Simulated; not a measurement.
The starting structures come from a database of crystals and need not be the phases stable at ambient conditions.

By PBEsol, the system below comes out a metal.

Number of open channels of spin up (imposed ferromagnetic order) at the Fermi level over the two-dimensional zone of Fe₃Pt (Pm-3m, Cu3Au type, not sure to be the ambient phase, 8 atoms a cell, 12.7 Å³ an atom, -4 GPa at this level), current along the normal of (001), in fractions of the in-plane reciprocal vectors; no spin-orbit coupling.

Level of theory: PBEsol (plane waves, PAW).

```
|887754222222245778|
|877755212221255777|
|577577222222277577|
|555777422222477755|
|545777742224777754|
|022247754545774222|
|221224585758542212|
|222222454945422222|
|222222579997522222|
|222222454945422222|
|221224585758542212|
|022247754545774222|
|545777742224777754|
|555777422222477755|
|577577222222277577|
|877755212221255777|
|887754222222245778|
|888555022222055588|
```
Scale: ten equal steps from 0 (start of '0') to 7 (end of '9'), in the order '0123456789'; x runs from -0.500 to 0.444, y from -0.500 (bottom) to 0.444 (top).

Q: The cell's area is 27.38 Å². Estimate the mean number of channels and the conductance per area of one spin.

A: Mean 3.42 channels, 1 % of the zone closed; G/A = 3.874 × 10⁻⁵ S × 3.42 / 27.38 Å² = 0.48 × 10¹⁵ S/m².
